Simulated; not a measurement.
## Parameter sweep on the (101) slab of AlB2 (cut from a parent of space group no. 191; 9 atoms in the cell)

```
CELL_PARAMETERS angstrom
      3.03687     0.00000     0.00000
      1.51843     4.22932     0.00000
      0.00000     0.00000    19.74830
ATOMIC_POSITIONS crystal
  Al 0.93578 0.55776 0.44007
  Al 0.62913 0.17106 0.54280
  Al 0.32248 0.78436 0.64554
  B  0.52465 0.38001 0.35446
  B  0.65355 0.12221 0.42295
  B  0.21800 0.99331 0.45719
  B  0.34690 0.73551 0.52568
  B  0.91135 0.60661 0.55993
  B  0.04025 0.34881 0.62841
```

Base run A: PBE, PAW files, self-consistent single point.

Its settings: kpoints.mp_grid.grid = 15 15 1; hamiltonian.xc = pbe; hamiltonian.pseudopotentials = {kind: paw} (the program's default PAW files); scf.occupations.method = cold; scf.occupations.width = 0.136 eV; efield.axis = 3; efield.dipole_correction = true.

The starting cell comes from a database of computed structures (which also holds hypothetical and non-ambient phases and stackings), without a prior relaxation at this level. The slab is cut from that crystal, and its faces are unrelaxed. Its lattice was rescaled in the plane by a random factor within 2.5 % of one. Spin polarisation is off, though cut faces can carry moments; the slab shows no gap. In the base run, forces exceed 1 eV/Å.

ΔF is the free energy per atom less that of run A. 

Run A gave: largest force (eV/Å) 2.168.

Runs:
- B: vacuum of 8 angstrom (first run: 14 Å); efield.axis: 3 → default; efield.dipole_correction: true → default
- C: vacuum of 12 angstrom (first run: 14 Å); efield.axis: 3 → default; efield.dipole_correction: true → default
- D: vacuum of 18 angstrom (first run: 14 Å); efield.axis: 3 → default; efield.dipole_correction: true → default
- E: efield.axis: 3 → default; efield.dipole_correction: true → default

Task: What does run C change against A?

Result: The free energy drops by 1.4 meV/atom and the largest force hardly changes (2.168 to 2.160 eV/Å).

Task: What does run B change against A?

Result: The free energy goes down by 2.6 meV/atom and the largest force goes from 2.168 to 2.153 eV/Å.

```csv
run,ΔF (meV/atom),largest force (eV/Å)
A,0.00,2.168
B,-2.6,2.153
C,-1.43,2.160
D,-0.88,2.164
E,-1.17,2.162
```

Keys are those of the program.
